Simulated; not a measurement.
A working input for Mg₆TiCu (Amm2, 8 atoms in the cell) (DFT, LDA (PW92), plane waves, default PAW files made with PBE):

Input:
```yaml
# Mg6TiCu
crystal:
  lattice:
    - [4.85450000, 0.00000000, 0.00000000]
    - [0.00000000, 3.07261000, 5.40619500]
    - [0.00000000, -3.07261000, 5.40619500]
  atoms:
    - { symbol: Mg, position: [0.00000000, 0.82882000, 0.34422000] }
    - { symbol: Mg, position: [0.00000000, 0.34422000, 0.82882000] }
    - { symbol: Mg, position: [0.00000000, 0.33180000, 0.33180000] }
    - { symbol: Mg, position: [0.50000000, 0.67715000, 0.15813000] }
    - { symbol: Mg, position: [0.50000000, 0.15813000, 0.67715000] }
    - { symbol: Mg, position: [0.50000000, 0.16606000, 0.16606000] }
    - { symbol: Ti, position: [0.50000000, 0.67765000, 0.67765000], spin: 1.0 }
    - { symbol: Cu, position: [0.00000000, 0.81617000, 0.81617000] }
basis:
  ecutwfc: 420.0
kpoints:
  mp_grid:
    grid: [6, 5, 5]
hamiltonian:
  xc: lda
  pseudopotentials:
    kind: paw
magnetization:
  spin_polarized: true
scf:
  occupations:
    method: gaussian
    width: 0.1
output:
  forces: true
  eigenvalues: true
  stress: true
```

The run converged in 17 iterations: free energy E − TS (on the zero of these files) -20414.4326 eV; Fermi level (on the code's own zero) 7.15 eV; pressure -3.59 GPa; largest force (vector length) 0.246 eV/Å; size of the cell's spin moment 1.01 μB. Each of these slips is then made, one at a time:

(1)
```diff
-    - [4.85450000, 0.00000000, 0.00000000]
-    - [0.00000000, 3.07261000, 5.40619500]
-    - [0.00000000, -3.07261000, 5.40619500]
+    - [2.56889100, 0.00000000, 0.00000000]
+    - [0.00000000, 1.62595500, 2.86083500]
+    - [0.00000000, -1.62595500, 2.86083500]
```

(2)
```diff
-    - { symbol: Mg, position: [0.00000000, 0.82882000, 0.34422000] }
+    - { symbol: Mg., position: [0.00000000, 0.82882000, 0.34422000] }
```

What happens in each case?


(1) Cell lengths in the wrong unit (bohr against Å). The run ended without a result after 17 iterations.
```
refused after 17 iterations: one_centre_occupation = 2.34e0 (threshold 2.00e0); read on the Mg atom at site 0 (counted from 0), in its partial waves of l = 2. The loop had accepted its state. The figure is how many electrons the atom's PAW partial-wave expansion lays in one spin orbital inside its sphere. Of a state that the partial waves describe, [...]
```

(2) A mistyped element symbol. The program stopped before any SCF iteration.
```
Error: YAML parse error: error: line 8 column 17: `Mg.` is not an element symbol (H … Og, case-exact)
  --> <input>:8:17
   |
 6 |     - [0.00000000, -3.07261000, 5.40619500]
 7 |   atoms:
 8 |     - { symbol: Mg., position: [0.00000000, 0.82882000, 0.34422000] }
   |                 ^ `Mg.` is not an element symbol (H … Og, case-exact)
 9 |     -  [...]
```

The starting cell comes from a database of computed structures (which also holds hypothetical and non-ambient phases and stackings), without a prior relaxation at this level. With one magnetic atom in the cell only a parallel order is possible. In the base run, with a pressure of about -4 GPa the cell is away from its equilibrium volume at this level. The program's pressure includes its estimate of the finite-basis (Pulay) stress.

Left out of this page: 4 runs of the series outside the window shown, repeating another row's setting, or not comparable.
